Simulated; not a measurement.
A bare Ni wire along [100], 9 atoms a period, relaxed period 2.425 Å, atoms relaxed at each strain.

```csv
strain,energy (meV a period),axial force (nN)
-0.015,+23.0,-2.11
+0.015,+21.1,+1.78
```

The numbers are results of PBE (plane waves to 420 eV, PAW), not measurements. Mesh 1×1×18. Collinear spin, started with parallel moments, and moments remain. It repeats along c; a and b span vacuum. An idealised model, cut from bulk fcc Ni along [100]. On relaxation it collapsed along the axis to a period far shorter than the fcc cube edge, so it is no longer an fcc [100] wire, and the stiffness is that of the collapsed structure. It keeps the symmetry and period of its start, so it need not be a minimum against all distortions. No Hubbard term is applied. Fermi–Dirac width 0.05 eV. Buckling under compression is shut out by symmetry and the short period. Energies are free energies at a Fermi–Dirac width of 0.05 eV, from the unstrained cell.

Largest distance between nuclei across the axis 5.8 Å.

Work out the axial stiffness dF/dε in two ways, and what it means for a modulus.

From the forces: (+1.78 − (-2.11))/0.030 = 130 nN. From the energies: (E₊ + E₋)/(ε² c) = 0.0441 eV/(0.015² × 2.425 Å) = 80.8 eV/Å = 129 nN. The two agree to within 1 %. A modulus needs an area, which is a convention at this size: a disc as wide as the nuclei (5.8 Å) gives 492 GPa, one 2.5 Å wider 240 GPa.
